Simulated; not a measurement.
Surface dipole of C on the unreconstructed (100) surface of rock-salt TiC (top plane C + Ti) against coverage, at the site 'top Ti', the lowest in the largest cell among the sites where it stayed whole and in place in three cells or more (slabs this thin don't tell apart sites within some 0.05 eV). Symmetry held C straight above Ti, so this need not be a stable site, and C may bind more strongly elsewhere on the surface. Each cell holds one C; the change of the work function counts from the clean slab in the same cell, the adsorption energy from an atom of graphite (no zero-point or thermal terms; positive means less stable than graphite and the clean slab).

The numbers are results of PBE (plane waves to 420 eV, PAW), not measurements.

Slabs of 4 planes (6.6 Å), the lower half held, dipole-corrected, Fermi-Dirac smearing 0.1 eV, no spin-orbit coupling.

```json
[
 {"area an adsorbate A (Å²)": "84.5", "k-mesh": "4x4", "Δφ (eV)": "0.29", "E_ads (eV)": "6.28", "height (Å)": "1.95", "moment of the cell (μB)": "1.54"},
 {"area an adsorbate A (Å²)": "37.6", "k-mesh": "5x5", "Δφ (eV)": "0.57", "E_ads (eV)": "6.30", "height (Å)": "1.93", "moment of the cell (μB)": "1.36"},
 {"area an adsorbate A (Å²)": "18.8", "k-mesh": "5x10", "Δφ (eV)": "0.94", "E_ads (eV)": "6.34", "height (Å)": "1.99", "moment of the cell (μB)": "1.49"},
 {"area an adsorbate A (Å²)": "9.4", "k-mesh": "10x10", "Δφ (eV)": "1.53", "E_ads (eV)": "6.34", "height (Å)": "2.07", "moment of the cell (μB)": "1.57"}
]
```

Question: Work out the dipole that each adsorbate adds along the outward normal, from the Helmholtz relation, and say how it changes with coverage.

Answer: A sheet of dipoles p at n = 1/A per area shifts the vacuum level, Δφ = −e n p/ε₀, so p = −ε₀ A Δφ/e with ε₀ = 0.005526 e/(V·Å) and 1 e·Å = 4.803 D. A = 84.5 Å²: p = -0.135 e·Å = -0.65 D. A = 37.6 Å²: p = -0.118 e·Å = -0.57 D. A = 18.8 Å²: p = -0.098 e·Å = -0.47 D. A = 9.4 Å²: p = -0.079 e·Å = -0.38 D. The dipole points into the surface at the lowest coverage (positive end inward, raising the work function) and keeps 59 % of that size in the densest layer.

Depolarisation. In Topping's model the dipoles weaken each other as p = p₀/(1 + κ α n^(3/2)), with κ near 9 for a square net and 11 × (√3/2)^(3/2) ≈ 8.9 for a triangular one, so 1/p is a line in n^(3/2). The least-squares line through the cells n × n (rows such as 2 × 1 have another κ) gives p₀ = -0.64 D and α = 2.2 Å³ (κ = 9); it meets the rows within 4 %, with 3 points for two parameters, which is no strong test.

Binding. From the thinnest to the densest layer E_ads moves by 0.06 eV. The slabs are thin and the meshes differ from cell to cell, which leaves some hundredths of an eV open, so the rows show no clear change of binding with coverage.
